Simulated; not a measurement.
A structure of Zr-slab on hBN (a run towards one local minimum of the spacing) (the planes next to the gap being B/N below and Zr above; layers strained to one cell) off equilibrium:

```
CELL_PARAMETERS angstrom
      6.63771     0.00000     0.00000
     -3.31886     5.74843     0.00000
      0.00000     0.00000    28.78000
ATOMIC_POSITIONS crystal
  B  0.38095 0.90476 0.33009
  B  0.23809 0.19048 0.33009
  B  0.52381 0.61905 0.33009
  B  0.80952 0.04762 0.33009
  B  0.66667 0.33333 0.33009
  B  0.95238 0.76190 0.33009
  B  0.09524 0.47619 0.33009
  N  0.33333 0.66667 0.33009
  N  0.19048 0.95238 0.33009
  N  0.47619 0.38095 0.33009
  N  0.76190 0.80952 0.33009
  N  0.61905 0.09524 0.33009
  N  0.90476 0.52381 0.33009
  N  0.04762 0.23809 0.33009
  Zr 0.33333 0.66667 0.40306
  Zr 0.33333 0.16667 0.40306
  Zr 0.83333 0.66667 0.40306
  Zr 0.83333 0.16667 0.40306
  Zr 0.50000 0.50000 0.49201
  Zr 0.50000 0.00000 0.49201
  Zr 0.00000 0.50000 0.49201
  Zr 0.00000 0.00000 0.49201
  Zr 0.33333 0.66667 0.58096
  Zr 0.33333 0.16667 0.58096
  Zr 0.83333 0.66667 0.58096
  Zr 0.83333 0.16667 0.58096
  Zr 0.50000 0.50000 0.66991
  Zr 0.50000 0.00000 0.66991
  Zr 0.00000 0.50000 0.66991
  Zr 0.00000 0.00000 0.66991
```

The numbers are results of PBE+D3(BJ) (plane waves to 420 eV, PAW), not measurements. Scalar-relativistic, without spin–orbit coupling. Its k-point mesh 6×6×1, Fermi–Dirac width 0.05 eV. A dipole correction is on.

### Question
What forces act on the atoms (eV/Å, in the order given)?

### Answer
```
atom      Fx      Fy      Fz
----  ------  ------  ------
B1    -0.333   0.332   0.810
B2    -0.412  -0.090  -1.820
B3     0.454   0.123   0.810
B4     0.284  -0.312  -1.820
B5     0.000   0.000   0.985
B6     0.128   0.402  -1.820
B7    -0.121  -0.455   0.810
N8     0.000   0.000  -2.964
N9     0.152   0.598  -0.766
N10   -0.129  -0.727  -1.116
N11    0.442  -0.431  -0.766
N12    0.694   0.252  -1.116
N13   -0.565   0.475  -1.116
N14   -0.594  -0.167  -0.766
Zr15   0.000   0.000   4.932
Zr16   1.158  -0.549   2.152
Zr17  -1.054  -0.728   2.152
Zr18  -0.104   1.277   2.152
Zr19   0.063   0.039   0.024
Zr20  -0.065   0.035   0.024
Zr21   0.002  -0.074   0.024
Zr22   0.000   0.000  -0.097
Zr23   0.000   0.000   0.605
Zr24   0.008   0.013   0.567
Zr25   0.007  -0.013   0.567
Zr26  -0.015   0.000   0.567
Zr27  -0.004   0.000  -0.771
Zr28   0.002  -0.003  -0.771
Zr29   0.002   0.003  -0.771
Zr30   0.000   0.000  -0.700
```
